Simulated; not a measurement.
The starting structures come from a database of crystals and need not be the phases stable at ambient conditions.

Inside the gap of an insulator the Bloch states are evanescent, with a wavenumber k + iκ along the transport direction.

Data:

```yaml
crystal:
  lattice:
    - [6.43766, 0.00000, 0.00000]
    - [3.21883, 6.36509, -0.06692]
    - [3.21883, -0.52384, 1.78304]
  atoms:
    - { symbol: Hf, position: [0.00000, 0.00000, 0.00000] }
    - { symbol: Se, position: [0.59411, 0.73922, 0.73922] }
    - { symbol: Se, position: [0.40589, 0.26078, 0.26078] }
```

The cell was relaxed by PBE-D3(BJ); by r2SCAN it stands under a pressure of 1.6 GPa.

Transport runs along the normal of the first two printed cell vectors, the (111) plane of the conventional cell.

The gap is the functional's own, uncorrected, and κ follows it; spin-orbit coupling is left out. Mid-gap means the computed energy nearest the middle.

Question: Give the band gap and the smallest decay constant κ at mid-gap that r2SCAN yields.

Answer: Gap 0.58 eV on a 16×16×16 mesh; κ = 0.097 1/Å, at the zone centre.
